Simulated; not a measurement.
**MgO under a change: uniaxial strain ε_yy = −0.16 %**

Consider MgO in the rock salt structure (space group Fm-3m, No. 225; a = 4.254 Å). Axes: x, y, z lie along the cube axes.

Now apply this change: uniaxial strain ε_yy = −0.16 %, all other strain components held at zero; the atoms relax in the strained cell.

Level of theory: PBE (PAW; 420 eV plane waves; no spin-orbit coupling), earlier PAW set. k-mesh 13×13×13 (Γ-centred); smearing 0.05 eV (Fermi–Dirac).

The volume per atom is nearly the same (9.63 Å³ before, 9.61 Å³ after) and the shortest interatomic distance drops by 0.003 Å, from 2.127 Å to 2.124 Å. The energy hardly moves and the pressure (mean of the normal stresses, compression positive) goes from zero to 0.24 GPa. The band gap grows by 0.01 eV to 4.47 eV and the gap character is still direct at Γ. The electron mass (principal values) stays 0.34 mₑ (at Γ) and the stress (xx, yy, zz, yz, xz, xy; compression positive) comes out as (0.15, 0.43, 0.15, 0.00, 0.00, 0.00) GPa.

Cost of the whole job for the changed cell (relaxation, final SCF and bands): very roughly 19 core-seconds.

Masses are band curvatures over ±0.01 Å⁻¹ around the edge. One number stands for values within 4 % of each other. Whether these cells are dynamically stable was not tested. k-point labels follow each cell's own Brillouin zone.
